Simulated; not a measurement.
Starting structure for K on the 1x1 (101) surface of tetragonal HfO2 (a metastable polymorph) (cut with top plane O), one in a 1x1 cell, started at the site 'hollow Hf-Hf-O-O-O over O at depth 1.8 Å'.

Host crystal: tetragonal HfO2, with a band gap (PBE, scalar-relativistic without spin-orbit coupling).

```
CELL_PARAMETERS angstrom
      3.60437     0.00000     0.00000
      0.00000     6.37980     0.00000
      0.00000     0.00000    27.00000
ATOMIC_POSITIONS crystal
  O  0.50000 0.49823 0.35994
  O  0.00000 0.06249 0.36635
  Hf 0.00000 0.67743 0.39515
  Hf 0.50000 0.20103 0.38953
  O  0.50000 0.82681 0.41413
  O  0.00000 0.39012 0.42622
  O  0.50000 0.16626 0.46739
  O  0.00000 0.72762 0.47620
  Hf 0.00000 0.35300 0.50309
  Hf 0.50000 0.87026 0.49690
  O  0.50000 0.49563 0.52380
  O  0.00000 0.05699 0.53261
  O  0.50000 0.83313 0.57378
  O  0.00000 0.39644 0.58587
  Hf 0.00000 0.02223 0.61047
  Hf 0.50000 0.54583 0.60485
  O  0.50000 0.16076 0.63365
  O  0.00000 0.72503 0.64006
  K  0.50000 0.85133 0.73117
```

Method: PBE (plane waves to 420 eV, PAW).

Set-up: 19 atoms, 7.6 Å thick at the start under the adsorbate (thin: gaps and levels are the slab's own); mesh 6x3x1; 0.01 eV smearing; dipole correction on; 8 atoms held, the rest relaxed; symmetry of the start imposed; spin-polarised, no spin-orbit, no U, no dispersion correction. Held atoms (counted from 1): 1, 2, 3, 4, 5, 6, 7, 8.

**Question.** Which atoms move most when this structure relaxes, how far, and what energy is gained?

**Answer.** the energy falls by 0.090 eV. The run ends with a moment of 0.0 μB a cell. At the end K sits on oxygen: its nearest O is 2.95 Å away, its nearest Hf 3.73 Å. In PBE this state lies 0.08 eV over the lowest of the starts that converged ('bridge O-O (span 4.0 Å)'). Moves over a fifth of the largest (Å, atoms counted from 1):

```tsv
atom	Δx	Δy	Δz
K19	0.00	-0.31	0.01
O18	0.00	0.16	0.15
O14	0.00	0.09	0.05
Hf15	0.00	0.06	-0.02
Hf16	0.00	0.00	0.07
```

Path of the relaxation:

```tsv
step	E − E_final (eV)	largest force component (eV/Å)
1	0.090	0.632
2	0.039	0.308
4	0.013	0.108
5	0.004	0.141
6	0.002	0.073
7	0.001	0.062
9	0.000	0.027
10	0.000	0.027
```
